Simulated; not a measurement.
Start from KF in the rock salt structure (space group Fm-3m, No. 225; a = 5.421 Å). Axes: x, y, z lie along the cube axes.

Calculations: Kohn–Sham DFT with the PBE functional, run with PAW and 420 eV plane waves, spin-orbit coupling left out.

Base values:

The band gap is 5.96 eV and the valence-band top at Γ comes out as 0.00, 0.00, 0.00 eV.

It is then changed as follows: a pure shear with ε_yz = ε_zy = 0.0099, atoms relaxed at fixed cell.

Problem. How does this affect the energy relative to the base, band gap, stress and valence-band top at Γ?

Solution. The energy rises by 0.3 meV/atom; the band gap decreases by 0.01 eV (5.96 eV → 5.95 eV); the stress (xx, yy, zz, yz, xz, xy; compression positive) comes out as (0.00, 0.00, 0.00, -0.27, 0.00, 0.00) GPa; the valence-band top at Γ (three highest levels, from the VBM) goes from 0.00, 0.00, 0.00 eV to 0.00, -0.01, -0.02 eV.

The cells carry an imposed strain or load. Whether these cells are dynamically stable was not tested.
